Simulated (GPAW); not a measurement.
Input and output of a self-consistent single point for ZnGa₂Te₄ (I-4, 7 atoms in the cell) (GPAW).

Computed with LDA (Perdew-Wang 92), GPAW PAW datasets LDA (gpaw-data 1.0.1) (plane waves; GPAW).

The change in words: lattice scaled by 0.98. Reference geometry:
```
Zn(GaTe2)2
1.0
   -2.98221     2.98221     5.91281
    2.98221    -2.98221     5.91281
    2.98221     2.98221    -5.91281
Zn Ga Te
1 2 4
Direct
  0.00000   0.00000   0.00000
  0.50000   0.50000   0.00000
  0.25000   0.75000   0.50000
  0.39751   0.89436   0.02697
  0.10564   0.13261   0.50315
  0.86739   0.37054   0.97303
  0.62946   0.60249   0.49685
```

Reference input (self-consistent single point, DFT LDA (Perdew-Wang 92), plane waves, GPAW PAW datasets LDA (gpaw-data 1.0.1)): mode = pw; ecut = 800 eV; xc = LDA; kpts = 3 3 3; mesh shift (steps) = 0 0 0; occupations.name = fixed-uniform; nbands = -6; convergence.density = 1e-05 e/electron; convergence.energy = 1e-05 eV/electron; convergence.bands = -4; symmetry.symmorphic = false; symmetry.tolerance = 0.0005. This run's input differs from it in these lines:

```diff
@@ -5,5 +5,5 @@
 atoms = Atoms(['Zn', 'Ga', 'Ga', 'Te', 'Te', 'Te', 'Te'],
-              cell=[[-2.982209, 2.982209, 5.912809],
-                    [2.982209, -2.982209, 5.912809],
-                    [2.982209, 2.982209, -5.912809]],
+              cell=[[-2.922565, 2.922565, 5.794553],
+                    [2.922565, -2.922565, 5.794553],
+                    [2.922565, 2.922565, -5.794553]],
               scaled_positions=[[0.000000, 0.000000, 0.000000],
```

Output (repeated stretches shortened):

```
     iter     time        total  log10-change:
                         energy   eigst   dens
iter:   1 --:--:--   -26.982676   +0.63
iter:   2 --:--:--   -27.132554   -0.13  -1.12
iter:   3 --:--:--   -26.993697   -1.21  -1.14
iter:   4 --:--:--   -27.043765   -1.13  -1.25
iter:   5 --:--:--   -26.979470   -2.35  -1.62
iter:   6 --:--:--   -26.902398   -2.02  -1.84
iter:   7 --:--:--   -26.895808   -3.27  -2.13
iter:   8 --:--:--   -26.894919   -3.42  -2.34
iter:   9 --:--:--   -26.894747   -4.10  -2.69
iter:  10 --:--:--   -26.894374   -4.03  -2.79
iter:  11 --:--:--   -26.894388c  -4.84  -3.22
   [... lines left out ...]
iter:  19 --:--:--   -26.894294c  -7.71c -4.07
iter:  20 --:--:--   -26.894293c  -7.04  -4.10
iter:  21 --:--:--   -26.894293c  -6.67  -4.17
iter:  22 --:--:--   -26.894293c  -7.44c -4.25
iter:  23 --:--:--   -26.894293c  -8.24c -4.35
iter:  24 --:--:--   -26.894292c  -7.94c -4.38
iter:  25 --:--:--   -26.894292c  -8.34c -4.52
iter:  26 --:--:--   -26.894292c  -8.38c -4.63
iter:  27 --:--:--   -26.894292c  -8.72c -4.69
iter:  28 --:--:--   -26.894292c  -9.19c -4.70
iter:  29 --:--:--   -26.894292c  -8.91c -4.82
iter:  30 --:--:--   -26.894292c  -8.66c -4.98
iter:  31 --:--:--   -26.894292c  -8.24c -5.07c
Converged after 31 iterations.

Dipole moment: (3.122978, -3.122978, -0.000000) |e|*Ang

Energy contributions relative to reference atoms: (reference = -892953.998482)

Kinetic:        +84.859214
Potential:      -75.785482
External:        +0.000000
XC:             -36.463884
Entropy (-ST):   +0.000000
Local:           +0.495860
SIC:             +0.000000
--------------------------
Free energy:    -26.894292
Extrapolated:   -26.894292

Showing only first 2 kpts
 Kpt  Band  Eigenvalues  Occupancy
  0    19      4.68000    2.00000
  0    20      4.68000    2.00000
  0    21      5.90628    0.00000
  0    22      6.40818    0.00000

  1    19      3.68495    2.00000
  1    20      4.38971    2.00000
  1    21      6.62129    0.00000
  1    22      6.77169    0.00000

Fermi level: 5.29314

Gap: 1.226 eV
Transition (v -> c):
   [... lines left out ...]
  1 Ga    0.00000    0.00000    0.00000
  2 Ga    0.00000    0.00000    0.00000
  3 Te    0.38946    0.15064    0.16596
  4 Te    0.15064   -0.38946   -0.16596
  5 Te   -0.38946   -0.15064    0.16596
  6 Te   -0.15064    0.38946   -0.16596

Stress tensor:
    -0.011554    -0.000000    -0.000000
    -0.000000    -0.011554    -0.000000
    -0.000000    -0.000000    -0.010035
Stress (GPa, Voigt): [-1.8511 -1.8511 -1.6077 -0.     -0.     -0.    ]
```

The run converged in 31 iterations. GPAW prints stress with tension positive. Against the reference run the free energy stays essentially unchanged (within 1 meV/atom), the pressure goes from -1.44 to 1.77 GPa, the largest force goes from 0.134 to 0.449 eV/Å and the gap on the mesh goes from 1.043 to 1.226 eV.

The starting cell comes from a database of computed structures (which also holds hypothetical and non-ambient phases and stackings), without a prior relaxation at this level. Its lattice was rescaled by a random factor within 2.5 % of one. For this run, on top of that: lattice scaled by 0.98. Spin-orbit coupling is off.

Cost on one core of a shared machine: roughly 50 s.
